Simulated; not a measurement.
Adsorption energy and surface dipole of Cu on the 1x1 (101) (indexed on the two-atom tetragonal cell) surface of TiAl (cut with top plane Al + Ti), one in a 2x1 cell, started at the site 'hollow Al-Ti-Ti over Al at depth 2.4 Å', worked from the runs' numbers; total energies count from the potentials' own zero.

These are PBE (plane waves to 420 eV, PAW) values and carry that method's errors.

Slab: 17 atoms, 7.1 Å thick at the start under the adsorbate (thin: gaps and levels are the slab's own); k 5x6x1, smearing 0.1 eV, dipole-corrected; 8 atoms held, the rest relaxed; symmetry of the start imposed; no spin, no spin-orbit, no U, no dispersion correction. At the end it is bonded to Al + 2 Ti. In PBE this state lies 0.05 eV over the lowest of the starts that converged ('hollow Al-Ti-Ti over Al at depth 4.7 Å').

```csv
quantity,value
slab with the adsorbate,-30922.614 eV
"clean slab, same cell and mesh",-24297.872 eV
"reference, an atom of fcc Cu",-6625.175 eV
area of the cell,27.99 Å²
change of the step from the bottom to the top vacuum level,-0.390 eV
```

What is the adsorption energy against this reference?

E(slab + adsorbate) − E(slab) − E(reference) = 0.43 eV, so in this state the adsorbate is less stable than in the reference, at a coverage of 3.57 a nm².

What dipole does adsorption add to the slab along the outward normal (Helmholtz relation, ε₀ = 0.005526 e/(V·Å))?

p = −ε₀·A·ΔV = 0.060 e·Å = 0.29 D; its positive end points to the vacuum, which lowers the vacuum level.
